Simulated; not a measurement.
The density of states at the Fermi level in a series of structures.

Cell A: Pb (fcc, Fm-3m), 1 atom in the cell, k-point mesh 20×20×20 on the run's own vectors.
```cif
data_Pb4
_chemical_formula_sum 'Pb4'
_space_group_name_H-M_alt 'Fm-3m'
_space_group_IT_number 225
_space_group_name_Hall '-F 4 2 3'
_cell_length_a 5.04221
_cell_length_b 5.04221
_cell_length_c 5.04221
_cell_angle_alpha 90.000
_cell_angle_beta 90.000
_cell_angle_gamma 90.000
loop_
_atom_site_label
_atom_site_type_symbol
_atom_site_symmetry_multiplicity
_atom_site_Wyckoff_symbol
_atom_site_fract_x
_atom_site_fract_y
_atom_site_fract_z
_atom_site_occupancy
Pb1 Pb 4 a 0.00000 0.00000 0.00000 1
```
(The calculation used a cell of 1 atom; values per cell refer to that cell.)

Cell B: Nb (bcc, Im-3m), 1 atom in the cell; spin state with PBE: run without spin, k-point mesh 26×26×26 on the run's own vectors.
```cif
data_Nb2
_chemical_formula_sum 'Nb2'
_space_group_name_H-M_alt 'Im-3m'
_space_group_IT_number 229
_space_group_name_Hall '-I 4 2 3'
_cell_length_a 3.31136
_cell_length_b 3.31136
_cell_length_c 3.31136
_cell_angle_alpha 90.000
_cell_angle_beta 90.000
_cell_angle_gamma 90.000
loop_
_atom_site_label
_atom_site_type_symbol
_atom_site_symmetry_multiplicity
_atom_site_Wyckoff_symbol
_atom_site_fract_x
_atom_site_fract_y
_atom_site_fract_z
_atom_site_occupancy
Nb1 Nb 2 a 0.00000 0.00000 0.00000 1
```
(The calculation used a cell of 1 atom; values per cell refer to that cell.)

Computed with an electronic-structure code (plane waves, PAW), its PAW set soft_1, cutoff 420 eV, 500 eV for r2SCAN. The structures are at rest with PBE; other levels are single points on them. Neutral cells; Fermi-Dirac smearing of at most 0.10 eV in the solids, energies taken to zero width. The lattices are those relaxed with PBE, so at other levels the solids can be strained, which adds to the spread. The runs are scalar-relativistic, without spin-orbit coupling. A dispersion term ran beside these levels; it doesn't touch the electrons. Both spins, broadened by a Gaussian of 0.2 eV on the run's mesh.

What does r2SCAN give for the density of states at the Fermi level of each cell (states/eV per atom)?


| cell | r2SCAN |
|---|---|
| A | 0.50 |
| B | 1.4 |

With r2SCAN the value of B exceeds that of A by 0.9 states/eV per atom.

How do the other levels compare?


| system | PBE |
|---|---|
| A | 0.52 |
| B | 1.5 |

With PBE the value of B exceeds that of A by 0.98 states/eV per atom.

The program is a first-principles code.
